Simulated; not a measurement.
Starting geometry of a relaxation of a model of amorphous indium oxide (In₂₄O₃₅), as a machine-learned potential (CHGNet) left it. It is a model cell: composition and starting density were chosen by hand, and all elements were melted together. Formal charges leave 2 electrons over.

```yaml
crystal:
  lattice:
    - [9.70938, 0.00000, 0.00000]
    - [0.00000, 9.70938, 0.00000]
    - [0.00000, 0.00000, 9.70938]
  atoms:
    - { symbol: In, position: [0.24467, 0.76939, 0.26964] }
    - { symbol: In, position: [0.87087, 0.83932, 0.19404] }
    - { symbol: In, position: [0.19693, 0.11274, 0.10942] }
    - { symbol: In, position: [0.30087, 0.64208, 0.94951] }
    - { symbol: In, position: [0.29198, 0.81982, 0.60202] }
    - { symbol: In, position: [0.43730, 0.47659, 0.64439] }
    - { symbol: In, position: [0.26485, 0.19630, 0.75745] }
    - { symbol: In, position: [0.02645, 0.90234, 0.84034] }
    - { symbol: In, position: [0.60884, 0.75478, 0.39759] }
    - { symbol: In, position: [0.01323, 0.46548, 0.14439] }
    - { symbol: In, position: [0.52828, 0.27925, 0.95699] }
    - { symbol: In, position: [0.28060, 0.13558, 0.42330] }
    - { symbol: In, position: [0.93117, 0.25342, 0.68296] }
    - { symbol: In, position: [0.60370, 0.08471, 0.66931] }
    - { symbol: In, position: [0.77886, 0.48247, 0.46301] }
    - { symbol: In, position: [0.12596, 0.47227, 0.52016] }
    - { symbol: In, position: [0.65948, 0.60362, 0.08444] }
    - { symbol: In, position: [0.91274, 0.58200, 0.84467] }
    - { symbol: In, position: [0.63773, 0.75560, 0.73363] }
    - { symbol: In, position: [0.39735, 0.44629, 0.24816] }
    - { symbol: In, position: [0.52278, 0.95410, 0.04022] }
    - { symbol: In, position: [0.94610, 0.82177, 0.52431] }
    - { symbol: In, position: [0.86623, 0.17495, 0.99094] }
    - { symbol: In, position: [0.93081, 0.18965, 0.36470] }
    - { symbol: O, position: [0.93521, 0.47367, 0.64433] }
    - { symbol: O, position: [0.21592, 0.56625, 0.16665] }
    - { symbol: O, position: [0.10786, 0.92290, 0.63993] }
    - { symbol: O, position: [0.61586, 0.58438, 0.57444] }
    - { symbol: O, position: [0.64938, 0.14303, 0.07101] }
    - { symbol: O, position: [0.06118, 0.13990, 0.83251] }
    - { symbol: O, position: [0.35800, 0.81001, 0.07756] }
    - { symbol: O, position: [0.19831, 0.98477, 0.28448] }
    - { symbol: O, position: [0.88425, 0.64284, 0.09658] }
    - { symbol: O, position: [0.36548, 0.05529, 0.60800] }
    - { symbol: O, position: [0.64838, 0.81796, 0.17114] }
    - { symbol: O, position: [0.10343, 0.69557, 0.88246] }
    - { symbol: O, position: [0.33231, 0.23833, 0.23890] }
    - { symbol: O, position: [0.49635, 0.27819, 0.74153] }
    - { symbol: O, position: [0.65440, 0.90004, 0.56166] }
    - { symbol: O, position: [0.93420, 0.39211, 0.95566] }
    - { symbol: O, position: [0.77662, 0.25723, 0.50698] }
    - { symbol: O, position: [0.39734, 0.68221, 0.74562] }
    - { symbol: O, position: [0.94393, 0.96707, 0.03029] }
    - { symbol: O, position: [0.69056, 0.59551, 0.87350] }
    - { symbol: O, position: [0.45813, 0.47894, 0.02773] }
    - { symbol: O, position: [0.13468, 0.69546, 0.46709] }
    - { symbol: O, position: [0.76771, 0.17094, 0.79472] }
    - { symbol: O, position: [0.82211, 0.69744, 0.39272] }
    - { symbol: O, position: [0.86986, 0.77879, 0.73241] }
    - { symbol: O, position: [0.35371, 0.13157, 0.95715] }
    - { symbol: O, position: [0.33398, 0.44870, 0.45358] }
    - { symbol: O, position: [0.09764, 0.22546, 0.51408] }
    - { symbol: O, position: [0.60114, 0.53495, 0.28396] }
    - { symbol: O, position: [0.39995, 0.79102, 0.41764] }
    - { symbol: O, position: [0.01141, 0.22191, 0.16104] }
    - { symbol: O, position: [0.90245, 0.97270, 0.36213] }
    - { symbol: O, position: [0.23737, 0.40997, 0.71759] }
    - { symbol: O, position: [0.56665, 0.93613, 0.83346] }
    - { symbol: O, position: [0.96812, 0.42844, 0.35219] }
```

Method: PBE, scalar-relativistic without spin-orbit coupling (plane waves to 420 eV, PAW). Sampling: the zone centre alone; Fermi-Dirac width 0.02 eV; no spin polarisation. The cell may change its shape at fixed volume.

Neighbours within In-In 3.12 Å, In-O 2.76 Å, O-O 1.58 Å count as bonded. Two cations that share two anions don't count as bonded, nor two that share one unless they lie closer than In-In 3.04 Å.

What does the relaxation do?

The energy falls by 26 meV/atom in 20 steps, and the largest force component goes from 0.31 to 0.014 eV/Å. The run converged. Stress components of up to 3.3 GPa stay. Mean coordination at one set of cut-offs (metal atoms count anions alone where O, N, F or Cl are present): In 5.12 to 5.25, O 3.51 to 3.60.

Which 6 atoms move most, and how (Å, apart from the cell's own change and a common shift)?


```
atom    dx     dy     dz
----  ----  -----  -----
In13  1.02   0.19   0.50
O47   0.98  -0.43  -0.19
O30   0.75  -0.36   0.51
In7   0.66  -0.47   0.16
In14  0.69   0.14  -0.07
In11  0.23   0.51  -0.18
```
